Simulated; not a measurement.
## A computed series for BaS: response to strain

Consider BaS in the rock salt structure (space group Fm-3m, No. 225).

```yaml
crystal:
  lattice:
    - [0.00000, 3.21440, 3.21440]
    - [3.21440, 0.00000, 3.21440]
    - [3.21440, 3.21440, 0.00000]
  atoms:
    - { symbol: Ba, position: [0.00000, 0.00000, 0.00000] }
    - { symbol: S, position: [0.50000, 0.50000, 0.50000] }
```

Cartesian axes are those of the cell as printed.

Strains are applied to the cell and any free atomic positions relax.

Computed with PBE (PAW, no SOC).

Notes on the quantities. energy relative to the base: free energy F.

| uniaxial strain ε_zz (%) | energy relative to the base (meV/atom) |
|---|---|
| -3 | 9.5 |
| -2.5 | 6.5 |
| -2 | 4.0 |
| -1.5 | ? |
| -1 | 1.0 |
| -0.5 | 0.2 |
| 0 | 0.0 |

Task: Fit ΔE = Aε² + Bε³ (ε in %) to the rows shown and predict the withheld row.

Result: Least squares on the printed values gives A = 0.918 and B = -0.046 meV/atom (largest residual 0.0 meV/atom); this predicts 2.2 meV/atom, and the run gives 2.2 meV/atom, in agreement.

No phonon test of stability was made.
